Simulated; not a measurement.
A 80-atom cell of In vacancy + 1 H in bixbyite In2O3, charge 0, off equilibrium (a step of a relaxation). Level of theory: PBE, PAW (plane waves to 420 eV). 2×2×2 Γ-centred k-points, spin-polarised from a moment of 2 μB. The relaxation began from the geometry relaxed at the charge before, with small random moves. Other starts of this defect can end lower.

```
80
Lattice="10.290 0.000 0.000 0.000 10.290 0.000 0.000 0.000 10.290" Properties=species:S:1:pos:R:3 pbc="T T T"
In     0.020     2.545     4.759
In    -0.019     2.508     9.912
In     0.008     7.721     0.346
In     0.002     7.750     5.499
In     0.355     0.013     7.704
In     0.336     5.220     2.644
In     2.580     0.365     5.115
In     2.574     2.577     7.720
In     2.631     4.791    -0.015
In     2.579     5.503     5.172
In     2.569     7.716     2.561
In     2.577     7.728     7.703
In     2.552     9.954     0.000
In     4.791     0.017     2.573
In     4.793     5.150     7.698
In     5.104     2.588     0.339
In     5.147     2.608     5.479
In     5.130     7.727     4.774
In     5.149     7.705     9.930
In     5.492     0.021     7.726
In     5.478     5.180     2.548
In     7.717     0.359     0.011
In     7.715     2.575     2.574
In     7.714     2.581     7.716
In     7.711     4.802     5.136
In     7.726     5.493     0.010
In     7.708     7.728     2.574
In     7.715     7.727     7.709
In     7.686     9.951     5.133
In     9.945    -0.015     2.549
In     9.945     5.139     7.713
O      1.136     1.619     6.401
O      1.089     3.539     1.271
O      1.135     6.810     3.941
O      1.138     8.708     9.077
O      1.131     1.053     3.628
O      1.210     4.028     8.757
O      1.206     6.297     6.753
O      1.213     9.142     1.567
O      1.577     1.212     9.161
O      1.409     4.040     4.144
O      1.569     6.325     1.138
O      1.599     9.100     6.283
O      3.701     1.129     1.048
O      3.552     3.935     6.274
O      3.560     6.371     9.131
O      3.534     9.054     4.002
O      3.921     1.134     6.762
O      4.057     4.151     1.425
O      3.925     6.280     3.558
O      3.950     9.146     8.686
O      4.136     1.415     4.008
O      4.015     3.555     9.029
O      4.008     6.734     6.348
O      4.009     8.649     1.206
O      6.294     1.607     9.093
O      6.258     3.570     3.927
O      6.309     6.743     1.190
O      6.268     8.699     6.346
O      6.387     1.137     1.598
O      6.361     4.016     6.725
O      6.360     6.277     8.684
O      6.336     9.154     3.532
O      6.735     1.206     6.295
O      6.782     3.926     1.131
O      6.723     6.357     4.001
O      6.739     9.088     9.155
O      8.650     1.221     4.003
O      8.706     3.934     9.148
O      8.696     6.356     6.281
O      8.707     9.089     1.138
O      9.067     1.125     8.692
O      9.036     4.019     3.542
O      9.091     6.293     1.600
O      9.072     9.159     6.735
O      9.176     1.593     1.202
O      9.153     3.558     6.352
O      9.153     6.734     9.086
O      9.126     8.700     3.938
H      1.585     2.973     1.836
```

Which atoms (counted from 1) feel the largest forces, and how much energy is released by the end of this relaxation?


| atom | Fx | Fy | Fz | size (eV/Å) |
|---|---|---|---|---|
| O33 | -0.90 | 1.32 | -1.38 | 2.11 |
| H80 | 0.98 | -1.24 | 1.21 | 1.99 |
| O52 | -0.03 | 0.43 | 0.47 | 0.64 |
| In2 | 0.06 | 0.58 | 0.00 | 0.58 |
| In9 | -0.35 | 0.35 | 0.27 | 0.56 |
| In16 | 0.45 | -0.08 | 0.22 | 0.51 |
Relaxation lowers the energy by 0.18 eV.
